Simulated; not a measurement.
An input for Hf-slab alone, frozen as in the stack:

Input:
```yaml
crystal:
  lattice:
    - [3.285476782, 0.0, 0.0]
    - [-1.642738391, 2.845306356, 0.0]
    - [0.0, 0.0, 31.76]
  atoms:
    - { symbol: Hf, position: [0.333333333, 0.666666667, 0.471560983] }
    - { symbol: Hf, position: [0.666666667, 0.333333333, 0.546612136] }
    - { symbol: Hf, position: [0.333333333, 0.666666667, 0.627323284] }
    - { symbol: Hf, position: [0.666666667, 0.333333333, 0.700041946] }
  symmetry: { detect: true }
basis:
  ecutwfc: 500
  ecutrho_ratio: 4
  xc_grid: 4
kpoints:
  mp_grid: { grid: [15, 15, 1] }
hamiltonian:
  xc: r2scan
  dispersion: none
  pseudopotentials: { kind: paw }
scf:
  n_extra_bands: 21
  occupations: { method: fermi_dirac, width: 0.05 }
  convergence: { dr2_threshold: 0.000000001 }
output:
  eigenvalues: true
efield:
  axis: 3
  dipole_correction: true
```

Calculation: r2SCAN (plane waves to 500 eV, PAW). Spin–orbit coupling is left out. Its k-point mesh 15×15×1, Fermi–Dirac width 0.05 eV. A dipole correction is on.

**Question.** Write the closing report of this run, without the band table and long remarks, to eight decimals at most.

**Answer.** 
```
SCF converged after 18 iterations
an eigenvalue changed by more than its tolerance at an iteration that met the thresholds in force, so the SCF went on 2 times, its first undamped step at …
Free energy (F): -62929.952705 eV
Harris-Foulkes:  -62929.952705 eV  (|F-HF|=4.87e-10)
Internal energy: -62929.909035 eV  (E = F + TS)
E sigma→0 (E₀):  -62929.930870 eV
Entropy (-TS):   -0.043670 eV (-10.917 meV/atom)
Fermi energy:    3.013098 eV
Dipole field:    D = 0.001543 V/Å  (p = 0.002532 e·Å, saw-weighted, corrected)
Work function:   Φ+ = 4.3768 eV   Φ− = 4.4258 eV
Levels:          The Fermi level and band energies are counted from a zero that moves with the ramp; work functions are not
--- Per-component energies (eV) ---
  E_band       = -1677.636136
  E_kinetic    = 1690.530119
  E_local      = -292760.670471  (includes V_loc(G=0)·N_el)
  E_nonlocal   = -4995.951520
  E_hartree    = 144906.060023
  E_xc         = -1129.150056
  E_vxc        = -1167.578369  (∫ρ·V_xc dr)
  E_paw        = -27806.986180  (= ΣΔE_a)
  E_vpaw       = 5685.854057  (= ΣTr[D̂ρ^β])
  E_aug_tail   = -0.000004  (compensation charges beyond the density's cutoff)
  E_vtau       = 58.064507  (kinetic-family band-sum trace: ∫τ·v_τ [+ j·A + Jᵃ·Aᵃ] dr)
  E_efield     = 0.000002  (sawtooth field / dipole correction)
  E_vefield    = -0.002968  (∫n·V_field dr)
  E_ewald      = 117164.972964
  E_core_change = 1.286087  (= ΣΔE_core)
  E_smearing   = -0.043670  (= −TS)
  E_closure    = 0.000000  (closes the sum)
  Σ components = -62929.952705   (vs F -62929.952705, Δ=0.00e0)
```

Cost: very roughly 120 core-seconds.
